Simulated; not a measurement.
Start from ZnO in the wurtzite structure (space group P6_3mc, No. 186; a = 3.279 Å, c = 5.294 Å). Axes: x lies along a and z along c of the hexagonal cell.

Computed with PBE, spin-orbit coupling left out.

Strains are applied to the cell and any free atomic positions relax.

One change was made to it. Results:

```csv
quantity,base,after
"valence-band top at Γ (three highest levels, from the VBM)","0.00, 0.00, -0.08 eV","0.00, -0.04, -0.09 eV"
band gap,0.74 eV,0.71 eV
"pressure (mean of the normal stresses, compression positive)",0.00 GPa,-2.24 GPa
electron mass,0.14 mₑ (at Γ),0.13 mₑ (at Γ)
shortest interatomic distance,1.999 Å,2.011 Å
```

**Question.** Name the change that was made.
A. uniaxial strain ε_xx = +1.20 %
B. uniaxial strain ε_xx = +1.80 %
C. uniaxial strain ε_xx = +3.00 %

**Answer.** B, uniaxial strain ε_xx = +1.80 %. For comparison, the valence-band top at Γ in the other runs: uniaxial strain ε_xx = +3.00 % gives 0.00, -0.07, -0.09 eV; uniaxial strain ε_xx = +1.20 % gives 0.00, -0.03, -0.08 eV.

Masses are band curvatures over ±0.01 Å⁻¹ around the edge. No phonon test of stability was made.
